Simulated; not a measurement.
Start from NbN in the rock salt structure (space group Fm-3m, No. 225; a = 4.412 Å; relaxed with 0.1 eV smearing). Axes: x, y, z lie along the cube axes.

Level of theory: r2SCAN/PAW, without spin-orbit coupling, earlier PAW set.

A first run, uniaxial strain ε_yy = +1.13 %, gives secant values C11 ≈ 640 GPa and C12 ≈ 140 GPa from its stress. A second run applies uniaxial stress, 2 GPa tension along x.

What does linear elasticity predict for Young's modulus in the second run, and what does the run give?

Linear elasticity: (C11 − C12)(C11 + 2 C12)/(C11 + C12) = 590 GPa. The run gives 620 GPa; any difference comes from nonlinear terms at these strains and numerical noise.

Stability under load was not tested beyond the relaxation. All final runs are without spin polarisation.
